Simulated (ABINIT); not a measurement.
# Several settings converged on Be (P6_3/mmc, 2 atoms in the cell)

```
CELL_PARAMETERS angstrom
      1.13928    -1.97328     0.00000
      1.13928     1.97328     0.00000
      0.00000     0.00000     3.56210
ATOMIC_POSITIONS crystal
  Be 0.33333 0.66667 0.25000
  Be 0.66667 0.33333 0.75000
```

Base method: PBE, norm-conserving pseudopotentials (PseudoDojo nc-sr-05 PBE standard) (plane waves; ABINIT).

Base settings: pseudos = [Be.upf]; ecut = 44 Ha; occopt = 3; tsmear = 0.00367493 Ha; ngkpt = 8 8 5; nshiftk = 1; shiftk = 0 0 0; potentials = PseudoDojo nc-sr-05 PBE standard; nband = 9; kptopt = 1.

The count of work is k-points × plane waves × bands × iterations; it is no time. Core times come from one kind of shared machine, to one figure; runs under 30 s give none.

**Zone-centre phonons against the mesh**

In this ladder: tolvrs = default; prtwf = default; prtden = default; istwfk = *1; tolvrs1 = 1e-16; ndtset = 2; prtwf1 = 1; getwfk2 = 1; kptopt2 = 2.

Frequencies are those of the unrelaxed cell, without the LO-TO term of polar crystals.

Only quantities that move along the ladder and can be compared are tabulated.

| ngkpt | highest zone-centre frequency (cm⁻¹) | core time / last (rough) |
|---|---|---|
| 4 4 3 | 704.1 | – |
| 7 7 4 | 686.0 | 0.05 |
| 10 10 6 | 689.2 | 0.10 |
| 16 16 9 | 694.9 | 0.2 |
| 19 19 11 | 694.7 | 0.5 |
| 30 30 17 | 694.1 | 1 |

Coarsest ngkpt that holds the highest zone-centre frequency within 2 cm⁻¹ of the last step, with all finer ones: 16 16 9, at about 0.2 of the last step's time; the step before is off by 4.9 cm⁻¹.

**The size of a vacancy's supercell**

On Be (P6_3/mmc, 4 atoms in the cell), and larger cells.

Steps: 2 x 1 x 1 supercell, one Be atom taken out, nothing relaxed; 2 x 2 x 1 supercell, one Be atom taken out, nothing relaxed; and so on, with the mesh thinned in proportion.

Only quantities that move along the ladder and can be compared are tabulated.

| atoms | unrelaxed vacancy energy (eV) | count of work / last | core time / last (rough) |
|---|---|---|---|
| 4 | 1.198 | 0.39 | 0.2 |
| 8 | 1.567 | 0.40 | 0.4 |
| 16 | 1.251 | 1.0 | 1 |

Smallest size that holds the unrelaxed vacancy energy within 0.1 eV: not settled: the last two steps still differ by 0.32 eV, over half the tolerance, so the ladder does not show it.

On the base run: the starting cell has typed, rounded lattice constants, without a prior relaxation at this level. Its lattice was rescaled by up to half a per cent. Without a gap this mesh is coarse (it stands for a supercell whose shortest vector is 18 Å).
